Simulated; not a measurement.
Start of a relaxation of (MgSe)6/(ZnSe)6 zinc blende (001) superlattice on MgSe (MgSe held in this type, which need not be the stable form):

```xyz
24
Lattice="4.2393 0.0000 0.0000 0.0000 4.2393 0.0000 0.0000 0.0000 34.6445" Properties=species:S:1:pos:R:3 pbc="T T T"
Mg     0.0000     0.0000     0.0000
Se     2.1197     0.0000     1.4987
Mg     2.1197     2.1197     2.9974
Se     0.0000     2.1197     4.4962
Mg     0.0000     0.0000     5.9949
Se     2.1197     0.0000     7.4936
Mg     2.1197     2.1197     8.9924
Se     0.0000     2.1197    10.4911
Mg     0.0000     0.0000    11.9898
Se     2.1197     0.0000    13.4885
Mg     2.1197     2.1197    14.9872
Se     0.0000     2.1197    16.4860
Zn     0.0000     0.0000    17.8743
Se     2.1197     0.0000    19.2626
Zn     2.1197     2.1197    20.6509
Se     0.0000     2.1197    22.0392
Zn     0.0000     0.0000    23.4276
Se     2.1197     0.0000    24.8159
Zn     2.1197     2.1197    26.2042
Se     0.0000     2.1197    27.5925
Zn     0.0000     0.0000    28.9808
Se     2.1197     0.0000    30.3692
Zn     2.1197     2.1197    31.7575
Se     0.0000     2.1197    33.1458
```

Method: PBE (plane waves to 420 eV, PAW). Scalar-relativistic, without spin–orbit coupling. Its k-point mesh 6×6×1, Fermi–Dirac width 0.01 eV.

Held fixed: cell quantities a, b, angles; free forces relaxed under 0.02 eV/Å.

### Question
What does it relax into, and how much energy is released?

### Answer
The energy falls by 0.029 eV, and the end has space group P-4m2, which the start had and the run cannot lower.

```xyz
24
Lattice="4.2393 0.0000 0.0000 0.0000 4.2393 0.0000 0.0000 0.0000 34.2876" Properties=species:S:1:pos:R:3 pbc="T T T"
Mg     0.0000     0.0000    -0.0770
Se     2.1196     0.0000     1.4237
Mg     2.1196     2.1196     2.9237
Se     0.0000     2.1196     4.4221
Mg     0.0000     0.0000     5.9195
Se     2.1196     0.0000     7.4164
Mg     2.1196     2.1196     8.9134
Se     0.0000     2.1196    10.4108
Mg     0.0000     0.0000    11.9092
Se     2.1196     0.0000    13.4091
Mg     2.1196     2.1196    14.9098
Se     0.0000     2.1196    16.4083
Zn     0.0000     0.0000    17.7665
Se     2.1196     0.0000    19.1246
Zn     2.1196     2.1196    20.4814
Se     0.0000     2.1196    21.8404
Zn     0.0000     0.0000    23.2001
Se     2.1196     0.0000    24.5602
Zn     2.1196     2.1196    25.9203
Se     0.0000     2.1196    27.2800
Zn     0.0000     0.0000    28.6390
Se     2.1196     0.0000    29.9959
Zn     2.1196     2.1196    31.3539
Se     0.0000     2.1196    32.7122
```
